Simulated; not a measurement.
Start of a relaxation of wurtzite ZnS, (10-10) cell, strained to CdO (ZnS held in this type, which need not be the stable form; held in plane at the lattice of CdO):

```yaml
crystal:
  lattice:
    - [3.66958, 0.00000, 0.00000]
    - [0.00000, 5.79774, 0.00000]
    - [0.00000, 0.00000, 6.93269]
  atoms:
    - { symbol: Zn, position: [0.00000, 0.00000, 0.00000] }
    - { symbol: S, position: [0.00000, 0.37600, 0.00000] }
    - { symbol: Zn, position: [0.50000, 0.50000, 0.16667] }
    - { symbol: S, position: [0.50000, 0.87600, 0.16667] }
    - { symbol: Zn, position: [0.50000, 0.00000, 0.50000] }
    - { symbol: S, position: [0.50000, 0.37600, 0.50000] }
    - { symbol: Zn, position: [0.00000, 0.50000, 0.66667] }
    - { symbol: S, position: [0.00000, 0.87600, 0.66667] }
```

Method: PBE (plane waves to 420 eV, PAW). Scalar-relativistic, without spin–orbit coupling. Its k-point mesh 9×5×5, Fermi–Dirac width 0.01 eV.

Held fixed: cell quantities a, b, angles; free forces relaxed under 0.01 eV/Å.

Task: What does it relax into, and how much energy is released?

Result: The energy falls by 0.269 eV, and the end has space group Cmc2_1, which the start had and the run cannot lower.

```yaml
crystal:
  lattice:
    - [3.66958, 0.00000, 0.00000]
    - [0.00000, 5.79774, 0.00000]
    - [0.00000, 0.00000, 7.03859]
  atoms:
    - { symbol: Zn, position: [0.00000, 0.99097, 0.00267] }
    - { symbol: S, position: [0.00000, 0.38503, 0.98481] }
    - { symbol: Zn, position: [0.50000, 0.49097, 0.16400] }
    - { symbol: S, position: [0.50000, 0.88503, 0.18186] }
    - { symbol: Zn, position: [0.50000, 0.99097, 0.50267] }
    - { symbol: S, position: [0.50000, 0.38503, 0.48481] }
    - { symbol: Zn, position: [0.00000, 0.49097, 0.66400] }
    - { symbol: S, position: [0.00000, 0.88503, 0.68186] }
```
